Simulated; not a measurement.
Effective masses and thermopower of SiC (Imm2)

Data:

```yaml
crystal:
  lattice:
    - [0.03706, 2.22023, 2.14806]
    - [2.22023, 0.03706, 2.14806]
    - [2.25728, 2.25728, 0.00000]
  atoms:
    - { symbol: Si, position: [0.00157, 0.00157, 0.99843] }
    - { symbol: C, position: [0.24843, 0.24843, 0.25157] }
```

These are r2SCAN with spin-orbit coupling, rigid bands (plane waves, PAW) values and carry that method's errors. Condition of this run: uniaxial stress along [110] of -15 GPa (compression positive) (the target of the relaxation). How the cell was made: cell and atoms relaxed with PBEsol, then loaded as said.

The band gap comes out as 1.34 eV, the electron conductivity mass (300 K, dilute) comes out as 0.24 (x), 0.24 (y), 0.63 (z) mₑ and the hole conductivity mass (300 K, dilute) is 0.68 (x), 0.68 (y), 0.71 (z) mₑ. The effective density of states N_c (300 K) is 5.0e18 cm⁻³, the effective density of states N_v (300 K) is 2.0e19 cm⁻³ and the density-of-states mass, electrons is 0.34 mₑ. The density-of-states mass, holes is 0.87 mₑ and the Seebeck coefficient, n-type 1e19 cm⁻³, 300 K is -167 μV/K. The best n-type power factor at 300 K for τ = 10 fs (best axis; densities from 1e16 to 1e21 cm⁻³ tried, whether or not they can be reached) comes out as 4.5 μW/(cm·K²) at 3e20 cm⁻³, the Seebeck coefficient, p-type 1e19 cm⁻³, 300 K comes out as 346 μV/K and the best p-type power factor at 300 K for τ = 10 fs (best axis; densities from 1e16 to 1e21 cm⁻³ tried, whether or not they can be reached) comes out as 19.6 μW/(cm·K²) at 3e20 cm⁻³.

Rigid bands; masses and Seebeck coefficients take one relaxation time τ for all states and one kind of carrier; polarons and phonon drag are left out. Geometry: cell and atoms relaxed with PBEsol.
